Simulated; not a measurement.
**K, response to strain**

Take K in the bcc (W type) structure (space group Im-3m, No. 229; a = 5.2881 Å; relaxed with 0.1 eV smearing) as the base. Axes: x, y, z lie along the cube axes.

Strains are applied to the cell and any free atomic positions relax; under biaxial strain the out-of-plane vector relaxes too.

Computed with an electronic-structure code, PBE, PAW, cutoff 420 eV, no spin-orbit coupling.

Candidates:
(a) biaxial strain +2.00 %, plane normal [001], relaxed out of plane
(b) biaxial strain −2.00 %, plane normal [001], relaxed out of plane
(c) biaxial strain −1.00 %, plane normal [001], relaxed out of plane
(d) biaxial strain +1.50 %, plane normal [001], relaxed out of plane

Order them by out-of-plane strain, highest first.

(b) biaxial strain −2.00 %, plane normal [001], relaxed out of plane (+3.76 %), (c) biaxial strain −1.00 %, plane normal [001], relaxed out of plane (+1.79 %), (d) biaxial strain +1.50 %, plane normal [001], relaxed out of plane (-2.32 %), (a) biaxial strain +2.00 %, plane normal [001], relaxed out of plane (-3.00 %)

Stability against distortions was not tested.
